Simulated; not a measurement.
This concerns the energy of the free Mo(110) sheet (cell A) over Mo (bcc, Im-3m). Reaction: 2 Mo (bcc) → cell A. A negative value means that the right-hand side lies lower. The value is per atom of the right-hand side.

Cell A: a sheet of composition Mo2 laid out as a (110) plane of Mo (bcc, Im-3m), 2 atoms, oblique cell of 3.16 × 2.74 Å (7.1 Å²), symmetry Cmme, 2.0 Å thick under 16 Å of vacuum, in-plane vectors held at the crystal's; planes from bottom to top: Mo × 2; all atoms within 0.5 Å of the crystal's sites, so no reconstruction; a model cell; spin state with PBE: run without spin, k-point mesh 18×21×1.
```xyz
2
Lattice="3.1611 0.0000 0.0000 1.5805 2.2352 0.0000 0.0000 0.0000 18.2352" Properties=species:S:1:pos:R:3 pbc="T T T"
Mo     1.5805     0.0000     8.1118
Mo     0.0000     0.0000    10.1234
```

Reference: Mo (bcc, Im-3m), 1 atom in the cell, a perfect crystal on lattice vectors that match the other cells'; spin state with PBE: run without spin, k-point mesh 18×21×20 on the run's own vectors.

All numbers come from an electronic-structure code, plane waves with PAW, the program's default PAW set, cutoff 420 eV, 500 eV for r2SCAN. The structures are at rest with PBE, within the held lattices; other levels are single points on them. Neutral cells; Fermi-Dirac smearing of at most 0.10 eV in the solids, energies taken to zero width. The lattices are those relaxed with PBE or held as stated, so at other levels the solids can be strained, which adds to the spread. A dispersion term (D3(BJ), or D4 for r2SCAN) was computed beside these levels and is taken off wherever the name lacks it. Nuclei at rest; no vibrational terms. Cell A has symmetry Cmme and got no random move, so less symmetric positions, which may lie lower, weren't tried.

Task: What is the computed value (r2SCAN)?

Result: 1279 meV/atom, for 2 Mo (bcc) → cell A.

Task: What do the other levels give, and how wide is the spread?

Result: 
```tsv
Level	value (meV/atom)	less r2SCAN
PBE	1191	-88
```

The levels span 88 meV/atom, from PBE (1191) to r2SCAN (1279).
